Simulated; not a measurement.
Stackings of SnC, each relaxed in full at PBE; most need not occur in nature. Hexagonality is the share of layers with hexagonal neighbours. Left out are stackings that lost their coordination or have a gap under 0.1 eV; one stacking stands for each hexagonality.

Methods: PBE (plane waves to 420 eV, PAW); HSE06 (plane waves to 420 eV, PAW). Geometries and values that name no level are of the first. Scalar-relativistic, without spin–orbit coupling. HSE06 ran on meshes of its own (6×6×2, 6×6×1, 6×6×3, 6×6×6); its edges and gaps are taken over the mesh and over extra points off it, mostly where PBE has its edges.

| polytype (h, c layers) | hexagonality (%) | PBE gap (eV) |
|---|---|---|
| 3C (c) | 0 | 0.62 |
| 6H (hcchcc) | 33.30 | withheld |
| 12R (hcch) | 50.00 | 0.70 |
| 9R (hch) | 66.70 | 0.74 |
| 2H (hh) | 100.0 | 0.80 |

Q: Fit y = a + b x to the rows shown by least squares, with x the second column and y the third, and predict the withheld row.

A: The fit gives a = 0.617 and b = 0.00181, with a root-mean-square miss of 0.004 on the rows shown. At x = 33.30 it predicts 0.68; the run gives 0.68, a miss of 0.00.
